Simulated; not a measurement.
**Carrier properties of WO3 (Pm-3m)**

Data:

```yaml
crystal:
  lattice:
    - [3.79934, 0.00000, 0.00000]
    - [0.00000, 3.79934, 0.00000]
    - [0.00000, 0.00000, 3.79934]
  atoms:
    - { symbol: W, position: [0.00000, 0.00000, 0.00000] }
    - { symbol: O, position: [0.00000, 0.00000, 0.50000] }
    - { symbol: O, position: [0.50000, 0.00000, 0.00000] }
    - { symbol: O, position: [0.00000, 0.50000, 0.00000] }
```

Level of theory: PBEsol, rigid bands (plane waves, PAW, scalar-relativistic). Cell: cell and atoms relaxed with PBEsol.

```
Item                                                                                                                                                          Value
---------------------------------------------------------------------------------------------------------------------------------------  --------------------------
band gap                                                                                                                                                    0.58 eV
electron conductivity mass (300 K, dilute)                                                                                                                  0.25 mₑ
effective density of states N_c (300 K)                                                                                                                 6.3e19 cm⁻³
density-of-states mass, electrons                                                                                                                           1.84 mₑ
Seebeck coefficient, n-type 1e19 cm⁻³, 300 K                                                                                                              -377 μV/K
best n-type power factor at 300 K for τ = 10 fs (best axis; densities from 1e16 to 1e21 cm⁻³ tried, whether or not they can be reached)  39 μW/(cm·K²) at 1e20 cm⁻³
```

Rigid bands; masses and Seebeck coefficients take one relaxation time τ for all states and one kind of carrier; polarons and phonon drag are left out. Spin-orbit coupling is left out.

WO3 (Pm-3m) is not the form stable at room temperature and pressure; it is a metastable, high-pressure, high- or low-temperature or hypothetical form.
